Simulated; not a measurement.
Start from GaP in the zinc blende structure (space group F-43m, No. 216).

```
CELL_PARAMETERS angstrom
      0.00000     2.75299     2.75299
      2.75299     0.00000     2.75299
      2.75299     2.75299     0.00000
ATOMIC_POSITIONS crystal
  Ga 0.00000 0.00000 0.00000
  P  0.25000 0.25000 0.25000
```

Cartesian axes are those of the cell as printed.

Method: DFT with PBE, PAW potentials and a 420 eV plane-wave cutoff, spin-orbit coupling left out.

Before the change:

| Quantity | Value |
|---|---|
| Band gap | 1.58 eV |
| Valence-band top at Γ | 0.00, 0.00, 0.00 eV |
| Gap character | direct at Γ |

Modification: uniaxial strain ε_zz = −3.00 %, all other strain components held at zero, atoms relaxed at fixed cell.

**Question.** What happens to the band gap, valence-band top at Γ and gap character?

**Answer.** The band gap falls by 0.27 eV (1.58 eV → 1.31 eV); the valence-band top at Γ (three highest levels, from the VBM) changes from 0.00, 0.00, 0.00 eV to 0.00, -0.16, -0.16 eV; the gap character changes from direct at Γ to indirect, Γ → Γ–M (87 % along).

Whether these cells are dynamically stable was not tested. The real GaP has an indirect gap at ambient pressure; PBE orders its close-lying valleys differently. k-point labels follow each cell's own Brillouin zone.
